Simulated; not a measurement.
Take KI in the rock salt structure (space group Fm-3m, No. 225; a = 7.006 Å) as the base. Axes: x, y, z lie along the cube axes.

Structures relaxed with PBEsol/PAW, without spin-orbit coupling.

Base:

Simulated powder pattern, Cu Kα1, λ = 1.54056 Å (kinematic, ideal powder, no thermal factors, no anomalous dispersion; the 8 strongest lines at most, above 2 %, up to 2θ = 90°):

```tsv
2θ (°)	I/Imax (%)	hkl
21.96	47	(111)
25.41	100	(200)
36.24	77	(220)
42.77	26	(311)
44.78	27	(222)
58.91	35	(420)
65.18	26	(422)
82.56	17	(442)
```

One thing is altered: biaxial strain +0.42 %, plane normal [111], relaxed out of plane (Cartesian); in-plane vectors clamped, the third vector and the atoms free.

Task: Where do the lines fall after the change?

Result: 
Simulated powder pattern, Cu Kα1, λ = 1.54056 Å (kinematic, ideal powder, no thermal factors, no anomalous dispersion; the 8 strongest lines at most, above 2 %, up to 2θ = 90°):

```json
[
 {"2θ (°)": "21.89", "d (Å)": "4.058", "I/Imax (%)": "36", "hkl": "(1 1 -1)"},
 {"2θ (°)": "25.37", "d (Å)": "3.507", "I/Imax (%)": "100", "hkl": "(200)"},
 {"2θ (°)": "36.08", "d (Å)": "2.487", "I/Imax (%)": "39", "hkl": "(2 0 -2)"},
 {"2θ (°)": "36.30", "d (Å)": "2.473", "I/Imax (%)": "38", "hkl": "(220)"},
 {"2θ (°)": "44.63", "d (Å)": "2.029", "I/Imax (%)": "21", "hkl": "(2 2 -2)"},
 {"2θ (°)": "58.67", "d (Å)": "1.572", "I/Imax (%)": "18", "hkl": "(4 0 -2)"},
 {"2θ (°)": "58.98", "d (Å)": "1.565", "I/Imax (%)": "17", "hkl": "(420)"},
 {"2θ (°)": "65.02", "d (Å)": "1.433", "I/Imax (%)": "13", "hkl": "(4 2 -2)"}
]
```

The indices refer to the base's conventional cell; one index is shown for lines that coincide. The space group is now R-3m (No. 166).

No phonon test of stability was made.
